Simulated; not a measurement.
Start of a relaxation of zinc blende InN, (001) cell, strained to GaN +2.0% (InN held in this type, which need not be the stable form; held in plane at the lattice of GaN strained by +2 %):

```yaml
crystal:
  lattice:
    - [3.28066, 0.00000, 0.00000]
    - [0.00000, 3.28066, 0.00000]
    - [0.00000, 0.00000, 5.33457]
  atoms:
    - { symbol: In, position: [0.00000, 0.00000, 0.00000] }
    - { symbol: N, position: [0.50000, 0.00000, 0.25000] }
    - { symbol: In, position: [0.50000, 0.50000, 0.50000] }
    - { symbol: N, position: [0.00000, 0.50000, 0.75000] }
```

All values below come from PBE (plane waves to 420 eV, PAW). Spin–orbit coupling is left out. Its k-point mesh 9×9×6, Fermi–Dirac width 0.01 eV.

Held fixed: cell quantities a, b, angles; free forces relaxed under 0.01 eV/Å.

What does it relax into, and how much energy is released?

The energy falls by 0.060 eV, and the end has space group I-4m2, which the start had and the run cannot lower.

```yaml
crystal:
  lattice:
    - [3.28066, 0.00000, 0.00000]
    - [0.00000, 3.28066, 0.00000]
    - [0.00000, 0.00000, 5.51799]
  atoms:
    - { symbol: In, position: [0.00000, 0.00000, 0.00000] }
    - { symbol: N, position: [0.50000, 0.00000, 0.25000] }
    - { symbol: In, position: [0.50000, 0.50000, 0.50000] }
    - { symbol: N, position: [0.00000, 0.50000, 0.75000] }
```
